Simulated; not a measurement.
## Effect of biaxial strain −2.48 %, plane normal [111], relaxed out of plane on Pt

The reference is Pt in the fcc (Cu type) structure (space group Fm-3m, No. 225; a = 3.972 Å; relaxed with 0.1 eV smearing). Axes: x, y, z lie along the cube axes.

It is then changed as follows: compressive biaxial strain of 2.48 % in the plane normal to [111], as in epitaxy on a mismatched substrate; the out-of-plane cell vector and the atoms relax.

All numbers come from PBE (PAW, scalar-relativistic without spin-orbit coupling). Γ-centred 28×28×28 mesh, Fermi–Dirac width 0.1 eV.

The volume per atom decreases by 0.32 Å³, from 15.67 Å³ to 15.35 Å³ and the space group becomes R-3m (No. 166) (base: Fm-3m (No. 225)). The shortest interatomic distance falls by 0.070 Å (2.809 Å → 2.739 Å) and the energy rises by 21 meV/atom. The pressure (mean of the normal stresses, compression positive) goes from zero to 6.2 GPa and the band gap remains zero. The out-of-plane strain comes out as +3.02 % and the ratio −ε⊥/ε∥ amounts to 1.22. The mean in-plane stress (compression positive) amounts to +9.3 GPa.

No phonon test of stability was made. The final runs are not spin-polarised.
